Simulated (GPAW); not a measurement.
# Worked example: self-consistent single point of TiN₂ (I4/mcm, 6 atoms in the cell) in GPAW

Computed with PBEsol, GPAW PAW datasets PBEsol (made by gpaw-setup) (plane waves; GPAW).

Input:

```python
from ase import Atoms
from ase.units import GPa
from gpaw import GPAW

atoms = Atoms(['Ti', 'Ti', 'N', 'N', 'N', 'N'],
              cell=[[-2.174055, 2.174055, 2.661905],
                    [2.174055, -2.174055, 2.661905],
                    [2.174055, 2.174055, -2.661905]],
              scaled_positions=[[0.250000, 0.250000, 0.000000],
                                [0.750000, 0.750000, 0.000000],
                                [0.112520, 0.387480, 0.500000],
                                [0.887480, 0.612520, 0.500000],
                                [0.387480, 0.887480, 0.274960],
                                [0.612520, 0.112520, 0.725040]],
              pbc=True)

calc = GPAW(mode={'name': 'pw', 'ecut': 900},
            xc='PBEsol',
            kpts=(9, 9, 9),
            occupations={'name': 'fermi-dirac', 'width': 0.1},
            nbands=-12,
            convergence={'density': 1e-05},
            symmetry={'symmorphic': False, 'tolerance': 0.0005},
            maxiter=100)

atoms.calc = calc

energy = atoms.get_potential_energy()
print('Energy (eV):', round(energy, 6))
forces = atoms.get_forces()
print('Forces (eV/Ang):')
print(forces.round(5))
stress = atoms.get_stress()
print('Stress (GPa, Voigt):', (stress / GPa).round(4))
```

Output (repeated stretches shortened):

```
Input parameters:
  convergence: {density: 1e-05}
  kpts: [9 9 9]
  maxiter: 100
  mode: {ecut: 900,
         name: pw}
  nbands: -12
  occupations: {name: fermi-dirac,
                width: 0.1}
  symmetry: {symmorphic: False,
             tolerance: 0.0005}
  xc: PBEsol

species:
  Ti:
    name: Titanium
    Z: 22.0
    valence: 12
    core: 10
    charge: 0.0
    file: Ti.PBEsol.gz

    # Using partial waves for Ti as LCAO basis

  N:
    name: Nitrogen
    Z: 7.0
    valence: 5
    core: 2
    charge: 0.0
    file: N.PBEsol.gz

    # Using partial waves for N as LCAO basis

Reference energy: -52299.375654  # eV

Spin-paired calculation

Convergence criteria:
 Maximum [total energy] change in last 3 cyles: 0.0005 eV / valence electron
 Maximum integral of absolute [dens]ity change: 1e-05 electrons / valence electron
 Maximum integral of absolute [eigenst]ate change: 4e-08 eV^2 / valence electron
 Maximum number of scf [iter]ations: 100

Symmetries present (total): 16
Symmetries with fractional translations: 8
729 k-points: 9 x 9 x 9 Monkhorst-Pack grid
75 k-points in the irreducible part of the Brillouin zone
       k-points in crystal coordinates                weights
   0:     0.00000000    0.00000000    0.00000000          1/729
   1:     0.11111111   -0.11111111    0.00000000          4/729
   2:     0.11111111   -0.11111111    0.11111111          4/729
   [... 7 lines left out ...]
          ...
  74:     0.44444444    0.44444444    0.44444444          8/729

Wave functions: Plane wave expansion
  Cutoff energy: 900.000 eV
  Number of coefficients (min, max): 3021, 3113
  Pulay-stress correction: 0.000000 eV/Ang^3 (de/decut=0.000000)

Occupation numbers: Fermi-Dirac:
  width: 0.1000  # eV

Eigensolver

Densities:
  Coarse grid: 30*30*30 grid
  Fine grid: 60*60*60 grid
  Total Charge: 0.000000

Density mixing:
  Method: separate
  Backend: pulay
  Linear mixing parameter: 0.05
  old densities: 5
  Damping of long wavelength oscillations: 50

Hamiltonian:
  XC and Coulomb potentials evaluated on a 60*60*60 grid
  External potential:
    NoExternalPotential

XC parameters: PBEsol with 2 nearest neighbor stencil

Number of atoms: 6
Number of atomic orbitals: 42
Number of bands in calculation: 34
Number of valence electrons: 44
Bands to converge: occupied

Density initialized from atomic densities
  34 bands from LCAO basis set

Atomic positions and initial magnetic moments

Positions:
   0 Ti     0.000000    0.000000    1.330952    ( 0.0000,  0.0000,  0.0000)
   1 Ti     0.000000    0.000000    3.992857    ( 0.0000,  0.0000,  0.0000)
   2 N      1.684806    0.489249    0.000000    ( 0.0000,  0.0000,  0.0000)
   3 N      0.489249    1.684806    2.661905    ( 0.0000,  0.0000,  0.0000)
   4 N      1.684806   -0.489249    2.661905    ( 0.0000,  0.0000,  0.0000)
   5 N      0.489249    2.663304   -0.000000    ( 0.0000,  0.0000,  0.0000)

Unit cell:
           periodic     x           y           z      points  spacing
  1. axis:    yes   -2.174055    2.174055    2.661905    30     0.1123
  2. axis:    yes    2.174055   -2.174055    2.661905    30     0.1123
  3. axis:    yes    2.174055    2.174055   -2.661905    30     0.1025

  Lengths:   4.066788   4.066788   4.066788
  Angles:  115.368094 115.368094  98.229350

Effective grid spacing dv^(1/3) = 0.1231

     iter     time        total  log10-change:
                         energy   eigst   dens
iter:   1 --:--:--   -58.618155
iter:   2 --:--:--   -57.105726   -1.05  -0.97
iter:   3 --:--:--   -55.024825   -1.04  -1.05
iter:   4 --:--:--   -55.006572   -2.24  -1.37
iter:   5 --:--:--   -54.867581   -1.72  -1.38
iter:   6 --:--:--   -54.836248   -2.89  -1.91
iter:   7 --:--:--   -54.847160   -2.64  -2.08
iter:   8 --:--:--   -54.831884c  -3.25  -2.27
iter:   9 --:--:--   -54.832043c  -4.63  -3.13
iter:  10 --:--:--   -54.831983c  -4.27  -3.06
iter:  11 --:--:--   -54.831802c  -5.32  -3.25
iter:  12 --:--:--   -54.831802c  -6.61  -4.32
iter:  13 --:--:--   -54.831805c  -7.09  -4.43
iter:  14 --:--:--   -54.831805c  -6.93  -4.30
iter:  15 --:--:--   -54.831804c  -8.37c -4.99
iter:  16 --:--:--   -54.831804c  -8.62c -4.92
iter:  17 --:--:--   -54.831804c  -9.96c -5.16c

Converged after 17 iterations.

Dipole moment: (-0.000000, 0.000000, -0.000000) |e|*Ang

Energy contributions relative to reference atoms: (reference = -52299.375654)

Kinetic:        +43.023584
Potential:      -46.183952
External:        +0.000000
XC:             -52.232664
Entropy (-ST):   -0.031163
Local:           +0.576810
SIC:             +0.000000
--------------------------
Free energy:    -54.847386
Extrapolated:   -54.831804

Showing only first 2 kpts
 Kpt  Band  Eigenvalues  Occupancy
  0    20      9.92717    1.99987
  0    21      9.92717    1.99987
  0    22     10.40784    1.98480
  0    23     13.65106    0.00000

  1    20      9.86883    1.99993
  1    21      9.94816    1.99985
  1    22     10.46054    1.97438
  1    23     13.46003    0.00000

Fermi level: 10.89502

No gap
No difference between direct/indirect transitions
Energy (eV): -54.831804

Forces in eV/Ang:
  0 Ti    0.00000    0.00000   -0.00000
  1 Ti    0.00000    0.00000    0.00000
  2 N     0.07596   -0.07596    0.00000
  3 N    -0.07596    0.07596    0.00000
  4 N     0.07596    0.07596    0.00000
  5 N    -0.07596   -0.07596    0.00000

Stress tensor:
     0.056755     0.000000    -0.000000
     0.000000     0.056755     0.000000
    -0.000000     0.000000     0.051979
Stress (GPa, Voigt): [ 9.0932  9.0932  8.328   0.     -0.      0.    ]
```

The run converged in 17 iterations. GPAW prints stress with tension positive.

At such cutoffs GPAW's stress carries a finite-basis (Pulay) error, which enters relaxed cells too; its log prints stress with tension positive.

The starting cell comes from a database of computed structures (which also holds hypothetical and non-ambient phases and stackings), without a prior relaxation at this level. Spin polarisation is off, so a magnetic state, if there is one, cannot be reached.

Cost on one core of a shared machine: roughly 3 min.
